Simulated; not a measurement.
The parent structure is TaAs (space group I4_1md, No. 109; a = 3.442 Å, c = 11.714 Å).

The other end (x = 1) is TaN (space group I4_1md, No. 109; a hypothetical phase, not in the database extracts checked): 10.78 Å³/atom, gap 0.79 eV; this end may not be an ambient phase.

All numbers come from Kohn–Sham DFT with the r2SCAN functional, run with PAW and 500 eV plane waves, no spin-orbit coupling, earlier PAW set.

N replaces a fraction x of As; each row is one arrangement (x, atoms in the cell, starting space group or random), fully relaxed.

One change was made to it. Results:

The mixing energy is +0.43 eV/atom (to 0.01 eV only: unlike meshes or grids) (against an end that may be hypothetical); the band gap becomes 0.23 eV (base: zero); the deviation of the volume from the linear (Vegard-type) interpolation comes out as +2.7 %.

Task: Which of these changes matches the shifts?
A. x(N) = 0.667, 12 atoms, Fdd2
B. x(N) = 0.5, 8 atoms, Pmm2
C. x(N) = 0.667, 12 atoms, P1

Result: C, x(N) = 0.667, 12 atoms, P1. For comparison, the band gap in the other runs: x(N) = 0.5, 8 atoms, Pmm2 gives zero; x(N) = 0.667, 12 atoms, Fdd2 gives 0.09 eV.

These are small ordered cells, not random alloys; other orderings at the same x differ. Spin-orbit coupling, missing from the scalar runs, can matter with Ta. Stability against distortions was not tested. All final runs are without spin polarisation. The zero or small gap of Ta3AsN2, TaAs and Ta2AsN can change with the level of theory.
